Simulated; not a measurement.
Gaps and masses across 12 crystals of space group Fm-3m

All by the program with PBEsol with spin-orbit coupling, rigid bands; geometry: cell and atoms relaxed with PBEsol.

```tsv
Crystal	volume per atom (Å³)	band gap	electron conductivity mass	hole conductivity mass	E_g(mₑ/m* − 1)
AgBr	22.8	0.42 eV	0.187 mₑ	0.64 mₑ	1.81 eV
BaTe	41.8	1.19 eV	0.36 mₑ	0.50 mₑ	-
MgSe	20.2	1.64 eV	0.29 mₑ	0.95 mₑ	-
CaSe	25.3	1.74 eV	0.38 mₑ	0.60 mₑ	-
BaO	20.7	1.80 eV	0.50 mₑ	1.01 mₑ	-
BaS	31.7	1.99 eV	0.43 mₑ	0.91 mₑ	-
CsH	30.6	2.06 eV	0.46 mₑ	0.68 mₑ	-
MgS	17.4	2.70 eV	0.35 mₑ	1.19 mₑ	-
NaI	32.8	3.25 eV	0.26 mₑ	1.61 mₑ	9.0 eV
KI	43.0	3.55 eV	0.33 mₑ	1.83 mₑ	7.2 eV
RbBr	40.1	4.06 eV	0.37 mₑ	2.6 mₑ	6.8 eV
KBr	35.1	4.18 eV	0.38 mₑ	2.5 mₑ	6.8 eV
```

The last column is given only where the electrons sit in one nearly round valley (density-of-states mass close to the conductivity mass).

**Question.** Does the electron mass follow the gap, and the gap the size of the cell?

**Answer.** The mass follows the gap weakly at most (rank correlation 0.13), and the gap follows the volume per atom weakly at most (0.43). Rows with one valley and with several are mixed here. Lightest electrons: AgBr (Fm-3m); heaviest: BaO (Fm-3m).

**Question.** Two-band k·p theory gives mₑ/m* = 1 + E_P/E_g for a minimum at Γ. Does one E_P serve the rows of the last column?

**Answer.** The column has a median of 6.8 eV and runs from 1.81 to 9.0 eV. AgBr's low value is no test of the rule: its valence band has its top away from Γ, so the gap in the table is indirect and smaller than the direct gap at Γ. The other rows, all alkali halides, lie between 6.8 and 9.0 eV, so one E_P serves them only roughly. The rule holds for a direct gap between s-like and p-like states; remote bands and masses at 300 K (above the band-edge mass in narrow gaps) make the implied E_P low.

Masses are for dilute carriers at 300 K, harmonic means over directions unless an axis is named.

Formula and space group known from diffraction (Crystallography Open Database), not checked to be the room-temperature form: BaS (Fm-3m), BaTe (Fm-3m), CaSe (Fm-3m), CsH (Fm-3m), RbBr (Fm-3m).
